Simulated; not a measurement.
System: YN (model structure, started from the alpha GeTe type, Fm-3m, No. 225, 2 atoms in the cell). Method: r²SCAN (PAW).

Settings: plane-wave cutoff 500 eV, 14×14×14 k mesh, Fermi–Dirac smearing 0.05 eV, scalar-relativistic PAW data made under PBE.

Cell (relaxed at this level):

YN is taken in the cubic space group Fm-3m (No. 225), the rock salt structure, Pearson symbol cF8. Conventional cell: a = b = c = 4.896 Å, α = β = γ = 90.00°. Y on 4b has 6 N at 2.448 Å (octahedral). N on 4a sees 6 Y at 2.448 Å (octahedral). (Neighbours: up to the widest gap in distance over summed covalent radii, below 1.35, at either atom; cation-cation and far metal-metal contacts left out.)
(The calculation used a cell of 2 atoms; values per cell refer to that cell.)

Q: Predict the band gap.

A: 
band gap: 0.58 eV (on the SCF k mesh)

Spin–orbit coupling is not included.

Static lattice: no zero-point or thermal effects.

The result took about 2.9 core-minutes (a rough figure).

A model structure was made by putting elements into a prototype or built by hand; here it ended with the formula and space group of a phase in our tables.
